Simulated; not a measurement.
Start from SnO (space group P4/nmm, No. 129; a = 3.7675 Å, c = 4.5572 Å; layered, stacked along the Cartesian z axis; relaxed with 0.1 eV smearing).

All numbers come from PBEsol-D3(BJ) (PAW; 420 eV plane waves; no SOC), earlier PAW set.

For the base:

| Property | Result |
|---|---|
| Pressure | 0.0 GPa |
| Band gap | zero |

The change: every lattice vector is shortened by 1.78 %, atoms relaxed at fixed cell.

Estimate the effect on the pressure.

The pressure (mean of the normal stresses, compression positive) goes from zero to 3.6 GPa.

What does the calculation give for the largest internal atomic displacement after the change?

The largest internal atomic displacement is 0.037 Å.

How does this affect the energy relative to the base?

The energy goes up by 8.9 meV/atom.

What does the calculation give for the band gap after the change?

The band gap is still zero.

The cells carry an imposed strain or load. Whether these cells are dynamically stable was not tested. All final runs are without spin polarisation. The zero or small gap of SnO can change with the level of theory.
